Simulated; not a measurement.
A geometry from early in the relaxation of Ti on the (0001) surface of wurtzite GaN (2x2 N adatom at H3; a constructed slab, bottom: 3 H on 4 bottom sites), one in a cell of 36 Å², started at the site 'over Ga at depth 1.1 Å #2'.

Host crystal: wurtzite GaN, with a band gap (PBE, scalar-relativistic without spin-orbit coupling).

```xyz
45
Lattice="6.4370 0.0000 0.0000 -3.2185 5.5746 0.0000 0.0000 0.0000 32.5000" Properties=species:S:1:pos:R:3 pbc="T T T"
N      1.6121     0.9275    10.8285
N      4.8248     0.9275    10.8292
N     -0.0001     3.7197    10.8292
N      3.2187     3.7163    10.7556
Ga     0.0002     1.8580    11.4554
Ga     3.2182     1.9408    11.4180
Ga    -1.6810     4.6044    11.4180
Ga     1.6810     4.6040    11.4154
N      0.0000     1.8582    13.3981
N      3.2185     1.8582    13.3981
N     -1.6092     4.6455    13.3981
N      1.6092     4.6455    13.3981
Ga     1.6092     0.9291    14.0444
Ga     4.8277     0.9291    14.0444
Ga     0.0000     3.7164    14.0444
Ga     3.2185     3.7164    14.0444
N      1.6071     0.9303    16.0008
N      4.8298     0.9392    16.0161
N     -0.0077     3.7095    16.0161
N      3.2262     3.7119    16.0180
Ga     0.0126     1.8509    16.6735
Ga     3.2027     1.8494    16.6721
Ga    -1.6096     4.6598    16.6677
Ga     1.6083     4.6447    16.6454
N      0.0162     1.8444    18.6547
N      3.1778     1.8346    18.6593
N     -1.6130     4.6671    18.6513
N      1.6016     4.6419    18.6319
Ga     1.5821     0.9132    19.4583
Ga     4.8175     0.9488    19.2464
Ga    -0.0246     3.7031    19.2481
Ga     3.2306     3.6985    19.2446
N      1.5234     0.8797    21.5343
N      4.7912     0.9286    21.2213
N     -0.0152     3.7082    21.2483
N      3.2000     3.6852    21.2199
Ga    -0.1472     1.9099    22.0660
Ga     3.2296     1.8650    22.1058
Ga    -1.6387     4.4927    22.0659
Ga     1.6039     4.6421    21.5560
H      1.5963     0.9365     9.8026
H      4.8405     0.9369     9.8033
H     -0.0004     3.7014     9.8033
N     -1.5735     2.8087    23.3521
Ti     3.7932     2.1912    24.6346
```

Set-up: 45 atoms, 13.4 Å thick at the start with caps and adatoms under the adsorbate (thin: gaps and levels are the slab's own); mesh 4x4x1; 0.01 eV smearing; dipole correction on; one frame; no symmetry held; spin-polarised, no spin-orbit, no U, no dispersion correction.

Problem. Which of the free atoms feel forces over three tenths of the largest in PBE, and what are they? Held atoms (counted from 1): 1, 2, 3, 4, 5, 6, 7, 8, 9, 10, 11, 12, 13, 14, 15, 16, 17, 18, 19, 20, 41, 42, 43.

Solution. 

| atom | Fx (eV/Å) | Fy | Fz |
|---|---|---|---|
| N44 | 1.19 | 0.69 | -0.23 |
| Ga38 | -0.45 | -0.26 | 0.26 |
